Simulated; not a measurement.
# Pressure series in MoSe2

Take MoSe$_{2}$ in the 2H-MoS2 type structure (space group P6_3/mmc, No. 194; a = 3.305 Å, c = 13.096 Å; layered, stacked along the Cartesian z axis) as the base.

Cell and atoms are relaxed at each pressure.

All numbers come from an electronic-structure code, r2SCAN+rVV10, PAW, cutoff 500 eV, no SOC.

```csv
variant,smallest direct gap,band gap,c/a ratio,density
base,1.49 eV,0.98 eV,3.962,6.80 g/cm³
pressure −1 GPa,?,?,?,?
pressure 0.9 GPa,1.51 eV,0.91 eV,3.914,6.95 g/cm³
pressure 2.1 GPa,1.53 eV,0.84 eV,3.872,7.10 g/cm³
pressure 4.5 GPa,1.58 eV,0.72 eV,3.821,7.35 g/cm³
pressure 9 GPa,1.66 eV,0.56 eV,3.773,7.71 g/cm³
pressure 15 GPa,1.45 eV,0.39 eV,3.744,8.10 g/cm³
pressure 22.5 GPa,1.20 eV,0.20 eV,3.732,8.50 g/cm³
pressure 30 GPa,–,zero,3.729,8.86 g/cm³
```

Problem. Complete the table.

Solution. 
- pressure −1 GPa, smallest direct gap: 1.48 eV
- pressure −1 GPa, band gap: 1.10 eV
- pressure −1 GPa, c/a ratio: 4.051
- pressure −1 GPa, density: 6.59 g/cm³

Load acts through the strain it causes; cell and atoms are relaxed under it. Stability against distortions was not tested. Competing high-pressure phases were not computed. The final runs are not spin-polarised. Gaps under 0.05 eV, about the width of the smearing, are given as zero. The zero or small gap of MoSe2 under pressure 22.5 GPa and MoSe2 under pressure 30 GPa can change with the level of theory.
